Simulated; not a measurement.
## Response to strain in K2Se

Start from K2Se in the anti-fluorite structure (space group Fm-3m, No. 225; a = 7.6097 Å). Axes: x, y, z lie along the cube axes.

Strains are applied to the cell and any free atomic positions relax; under biaxial strain the out-of-plane vector relaxes too.

Level of theory: PBEsol, without spin-orbit coupling.

Notes on the quantities. energy relative to the base: free energy F.

| biaxial strain, plane normal [111], relaxed out of plane (%) | energy relative to the base (meV/atom) |
|---|---|
| -2.5 | 4.5 |
| -2.08 | 3.1 |
| -1.67 | 2.0 |
| -1.25 | 1.1 |
| -0.83 | ? |
| -0.42 | 0.1 |
| 0 | 0.0 |

Task: Fit ΔE = Aε² + Bε³ (ε in %) to the rows shown and predict the withheld row.

Result: Least squares on the printed values gives A = 0.699 and B = -0.0087 meV/atom (largest residual 0.0 meV/atom); this predicts 0.5 meV/atom, and the run gives 0.5 meV/atom, in agreement.

No phonon test of stability was made.
